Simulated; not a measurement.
System: Br vacancy in RbBr (Fm-3m) (charge state +1). The step: one Br atom jumps into the vacancy from a nearby Br site; the atom moves 4.75 Å along (0.00, 0.48, 0.48) of the unit cell; the moving atom starts with neighbours 2 Rb at 3.45, 2 Rb at 3.52, 2 Rb at 3.58 Å and ends with 2 Rb at 3.45, 2 Rb at 3.52, 2 Rb at 3.58 Å. DFT values are from the program (plane-wave PAW, 420 eV unless said) in a cell of 64 host sites, spin-restricted, static, with no finite-size correction. The charge state is imposed; whether it is stable for some Fermi level was not computed. Forms of the defect that were not tried may lie lower. For the PBE band: the saddle point's order was not checked, and it lies on a symmetry element of the cell, where a band can be held.

| Level | Forward barrier (eV) | Cost of the band or of the saddle's single point |
|---|---|---|
| CHGNet universal potential (has no charge state), its own band | 0.63 | - |
| PBE, the Γ point alone, band relaxed | 0.57 | about 20 core-minutes (a rough figure) |
| PBE, a 2×2×2 k-point mesh shifted by half a step, same geometries | 0.60 | very roughly 7 core-minutes |
| r2SCAN at 500 eV, the Γ point alone, same geometries | 0.61 | roughly 2.5 core-minutes |

The program is a quantum-chemistry and plane-wave code.
